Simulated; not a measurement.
The parent structure is LiTaO3 (space group R3c, No. 161; a = 5.136 Å, c = 13.795 Å (hexagonal axes)).

The values are results of r2SCAN (PAW, spin-orbit coupling left out), earlier PAW set, not measurements.

Base values:

The volume per atom comes out as 10.50 Å³ and the c/a ratio comes out as 2.686.

Perturbation: a hydrostatic pressure of 0.7 GPa.

### Question
Predict the new volume per atom.

### Answer
The volume per atom decreases by 0.05 Å³ (10.50 Å³ → 10.45 Å³).

### Question
How does this affect the c/a ratio?

### Answer
The c/a ratio goes up by 0.002, from 2.686 to 2.688.

Load acts through the strain it causes; cell and atoms are relaxed under it. No phonon test of stability was made.
